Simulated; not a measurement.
This concerns the formation energy of ScPd (CsCl type, Pm-3m) from the elements. Reaction: Sc (hcp) + Pd (fcc) → ScPd (CsCl type). The sign is products less reactants. The value is per atom of the solid.

ScPd (CsCl type, Pm-3m), 2 atoms in the cell, k-point mesh 14×14×14 on the run's own vectors.
```yaml
crystal:
  lattice:
    - [3.31491, 0.00000, 0.00000]
    - [0.00000, 3.31491, 0.00000]
    - [0.00000, 0.00000, 3.31491]
  atoms:
    - { symbol: Sc, position: [0.50000, 0.50000, 0.50000] }
    - { symbol: Pd, position: [0.00000, 0.00000, 0.00000] }
```

Sc (hcp, P6₃/mmc), 2 atoms in the cell, k-point mesh 24×24×12 on the run's own vectors. Conventional cell: a = 3.318 Å, b = 3.318 Å, c = 5.185 Å, α = 90.00°, β = 90.00°, γ = 120.00°.

Pd (fcc, Fm-3m), 1 atom in the cell, k-point mesh 26×26×26 on the run's own vectors. Conventional cell: a = 3.945 Å, b = 3.945 Å, c = 3.945 Å, α = 90.00°, β = 90.00°, γ = 90.00°.

Plane-wave PAW calculations with the program, its PAW set soft_1, cutoff 420 eV, 500 eV for r2SCAN. The structures are at rest with PBE; other levels are single points on them. Neutral cells; Fermi-Dirac smearing of at most 0.10 eV in the solids, energies taken to zero width. The lattices are those relaxed with PBE, so at other levels the solids can be strained, which adds to the spread. A dispersion term (D3(BJ), or D4 for r2SCAN) was computed beside these levels and is taken off wherever the name lacks it. Space groups of crystals are read within 0.01 Å. Nuclei at rest; no vibrational terms.

### Question
Predict the value from r2SCAN.

### Answer
-0.93 eV/atom, for Sc (hcp) + Pd (fcc) → ScPd (CsCl type).

### Question
How does the value move with the functional?

### Answer
```
Method  value (eV/atom)  less r2SCAN
------  ---------------  -----------
PBE               -0.89         0.04
```

The levels shown span 0.04 eV/atom, from r2SCAN (-0.93) to PBE (-0.89).
